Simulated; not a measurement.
Levels about the gap of amorphous Si24O12C12N20H8 (76 atoms in a cell of 937 Å³, 2.30 g/cm³; zone centre alone, so wide bands show as single levels with stretches between that a denser mesh fills), at the geometry that PBE relaxed, where it gives -0.5 GPa on a denser mesh. The participation number counts the atoms over which a state spreads; weights are charges in smoothed Voronoi cells. The levels come from a single point, so bond lengths are those of that geometry. Method of the levels: r2SCAN, scalar-relativistic without spin-orbit coupling. Sampling: the zone centre alone; Fermi-Dirac width 0.01 eV; collinear spin, started from moments on atoms (the moments died out).

Preparation: random packing, a CHGNet melt and quench, and a DFT relaxation. O and N atoms were pushed apart under 1.9 Å during the dynamics, to hinder bonds among them. The hot cell started wider than the set density and was brought back towards it in steps. It is the lowest in DFT energy of 2 quenches. It is a model cell: composition and starting density were chosen by hand, and all elements were melted together. No dispersion term was used. Its density started from a set value of 2.30 and ended at 2.30 g/cm³. Cooling (nominally 710 K/ps over its main leg) ran many orders faster than in experiment, which tends to leave more defects and strain. Values belong to this one cell and scatter from quench to quench. The volume was held where the preparation left it and the shape relaxed, at a PBE pressure of -0.5 GPa (tension). Stress components on the final sampling reach 0.6 GPa. On a 2×2×2 Γ-centred mesh force components of up to 0.17 eV/Å stay, since the relaxation ran on the zone centre alone.

| E - E(highest filled), eV | filling | spin | participation number | largest on | weight C | weight Si | weight N | weight H |
|---|---|---|---|---|---|---|---|---|
| -0.69 | filled | dn | 17.7 | Si, 2 neighbours | 0.15 | 0.34 | 0.36 | 0.04 |
| -0.48 | filled | up | 6.4 | N, 2 neighbours | 0.22 | 0.26 | 0.45 | 0.04 |
| -0.48 | filled | dn | 6.4 | N, 2 neighbours | 0.22 | 0.26 | 0.45 | 0.04 |
| -0.45 | filled | dn | 9.9 | Si, 3 neighbours | 0.12 | 0.50 | 0.26 | 0.08 |
| -0.45 | filled | up | 9.9 | Si, 3 neighbours | 0.12 | 0.50 | 0.26 | 0.08 |
| 0.00 | filled | up | 7.3 | N, 2 neighbours | 0.30 | 0.20 | 0.38 | 0.03 |
| 0.00 | filled | dn | 7.3 | N, 2 neighbours | 0.30 | 0.20 | 0.38 | 0.03 |
| 0.91 | empty | up | 13.7 | C, 3 neighbours | 0.38 | 0.27 | 0.26 | 0.07 |
| 0.91 | empty | dn | 13.7 | C, 3 neighbours | 0.38 | 0.27 | 0.26 | 0.07 |
| 1.04 | empty | dn | 11.0 | C, 3 neighbours | 0.52 | 0.16 | 0.26 | 0.03 |
| 1.04 | empty | up | 11.0 | C, 3 neighbours | 0.52 | 0.16 | 0.26 | 0.03 |
| 1.17 | empty | dn | 13.9 | Si, 3 neighbours | 0.31 | 0.38 | 0.14 | 0.12 |
| 1.17 | empty | up | 13.9 | Si, 3 neighbours | 0.31 | 0.38 | 0.14 | 0.12 |
| 1.55 | empty | dn | 8.2 | C, 2 neighbours | 0.37 | 0.23 | 0.29 | 0.07 |

Most localised among these is the filled level at -0.48 eV, on a N atom, which has 2 neighbours (C 1.33 Å, Si 1.68 Å).
